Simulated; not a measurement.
## 3 layers of TaS2, started at antiparallel, no shift (TaS2 trigonal-prismatic (1H); facing atoms over hollows or bridges)

Method: PBE+D3(BJ) (plane waves to 420 eV, PAW). Scalar-relativistic, without spin–orbit coupling; the runs are not spin-polarised. Its k-point mesh 15×15×1, Fermi–Dirac width 0.05 eV. A dipole correction is on.

```
Property                                                               Result
-----------------------------------------------------------  ----------------
gap between facing atomic planes                                 2.90, 2.90 Å
step of the vacuum level across the stack (top less bottom)           0.00 eV
work functions of the lower and upper faces                  5.96 and 5.96 eV
```

```xyz
9
Lattice="3.3128 0.0000 0.0000 -1.6564 2.8690 0.0000 0.0000 0.0000 33.6200" Properties=species:S:1:pos:R:3 pbc="T T T"
S      1.6564     0.9563     9.2225
Ta     0.0000     1.9127    10.7932
S      1.6564     0.9563    12.3517
S      0.0000     1.9127    15.2475
Ta     1.6564     0.9563    16.8100
S      0.0000     1.9127    18.3724
S      1.6564     0.9563    21.2683
Ta     0.0000     1.9127    22.8269
S      1.6564     0.9563    24.3975
```
